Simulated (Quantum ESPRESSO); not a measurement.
## Convergence test for Cd4Te3Se (P1, 8 atoms in the cell)

```
CELL_PARAMETERS angstrom
      4.57194     0.00000     0.00000
      0.00000     9.15408     0.00000
      0.00000     0.00000     6.43104
ATOMIC_POSITIONS crystal
  Cd 0.00178 0.01566 0.97325
  Cd 0.48520 0.75641 0.51477
  Cd 0.48640 0.23109 0.51256
  Cd 0.99249 0.49052 0.02359
  Te 0.00736 0.75511 0.25645
  Te 0.03353 0.24913 0.25843
  Te 0.50948 0.50841 0.73699
  Se 0.48377 0.99366 0.72398
```

Method: PBEsol, GBRV 1.5 ultrasoft (PBESOL) pseudopotentials (plane waves; Quantum ESPRESSO 7.5).

The starting cell comes from a database of computed structures (which also holds hypothetical and non-ambient phases and stackings), without a prior relaxation at this level. Its atoms were displaced at random from the sites of space group no. 25. Spin-orbit coupling is off. In the base run, forces exceed 1 eV/Å.

Held fixed: ecutwfc = 40 Ry; ecutrho = 200 Ry; occupations = fixed; potentials = {Cd: cd_pbesol_v1.uspp.F.UPF, Te: te_pbesol_v1.uspp.F.UPF, Se: se_pbesol_v1.uspp.F.UPF}; nbnd = 40; conv_thr = 1e-09 Ry; mixing_beta = 0.7.

One setting was refined from run 1 to run 9; energies are per atom, relative to the last run.

```
run  ΔF (meV/atom)  pressure (GPa)  largest force (eV/Å)  gap on the mesh (eV)  k-points  plane waves
---  -------------  --------------  --------------------  --------------------  --------  -----------
1           1003.5            5.23                 1.385                 0.012         1         7759
2            236.0            0.79                 1.330                 0.129         2         7798
3            224.9            0.82                 1.355                 0.132         4         7798
4             27.5           -0.35                 1.338                 0.199         8         7782
5             11.3           -0.43                 1.347                 0.209        14         7798
6              2.2           -0.48                 1.346                 0.217        31         7792
7             1.20           -0.49                 1.347                 0.218        38         7798
8             0.19           -0.49                 1.346                 0.220        71         7781
9             0.00           -0.49                 1.346                 0.220       100         7798
```

The refined setting is K_POINTS, over automatic 1 1 1 0 0 0, automatic 2 1 1 0 0 0, automatic 2 1 2 0 0 0, automatic 3 2 2 0 0 0, automatic 4 2 3 0 0 0, automatic 5 3 4 0 0 0, automatic 6 3 4 0 0 0, automatic 7 4 5 0 0 0, automatic 8 4 6 0 0 0.
